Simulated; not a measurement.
## Li₂MnO₃ (C2/m, No. 12)

Computed with r²SCAN-D4 (plane waves, PAW).

Run with plane-wave cutoff 560 eV, 8×8×8 k mesh, Fermi–Dirac smearing 0.01 eV, spin-polarised with parallel moments, scalar-relativistic PAW data made under PBE.

Cell (relaxed at this level):

```
CELL_PARAMETERS angstrom
      4.23322     2.44763    -0.00069
      4.23322    -2.44763     0.00069
      0.00000    -1.65417    -4.69108
ATOMIC_POSITIONS crystal
  Li 0.50000 0.50000 0.00000
  Li 0.00000 0.00000 0.50000
  Li 0.33907 0.33907 0.50000
  Li 0.66093 0.66093 0.50000
  Mn 0.83281 0.83281 0.00000
  Mn 0.16719 0.16719 0.00000
  O  0.21971 0.78029 0.22757
  O  0.78029 0.21971 0.77243
  O  0.93206 0.42452 0.22448
  O  0.57548 0.06794 0.22448
  O  0.06794 0.57548 0.77552
  O  0.42452 0.93206 0.77552
```
The run started spin-polarised and ended ferromagnetic, with 6.0 μB per cell.

For Li₂MnO₃ (C2/m, No. 12), the bulk modulus is 130 GPa and the band gap comes out as 2.51 eV (direct). The Γ–Γ gap is 3.26 eV and the pressure derivative B′ of the bulk modulus is 4.5.

Note: the magnetic order was assumed, not searched for or taken from measurement; the relaxation could not lower the start's symmetry, so the cell can be a saddle point above a distorted one; without U or exact exchange, gaps and moments of open d shells tend to come out too small; the bulk modulus comes from volumes at which shape and atoms were relaxed.
